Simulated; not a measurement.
We consider NiAs-type NiAs, described by rVV10 (PAW).

Numerical settings: plane-wave cutoff 520 eV, 18×18×12 k mesh (along the axes of the cell as run), Fermi–Dirac smearing 0.05 eV, no spin polarisation, scalar-relativistic PAW data made under PBE.

Results at a series of volumes:

```tsv
V (Å³/atom)	E − E_lowest (meV/atom)
14.417	9.91
14.717	2.40
15.018	0.00
15.318	2.17
15.618	8.44
```

Q: Estimate the bulk modulus and its pressure derivative from these points.

A: V0 = 15.019 Å³/atom, B0 = 122 GPa, B′ = 4.6 (fit to the energies at full precision).

Shape and atoms are relaxed at each volume.

Note: the bulk modulus comes from volumes at which shape and atoms were relaxed.

Static lattice: no zero-point or thermal effects.

Cost on a shared machine: about 16 core-minutes (a rough figure).
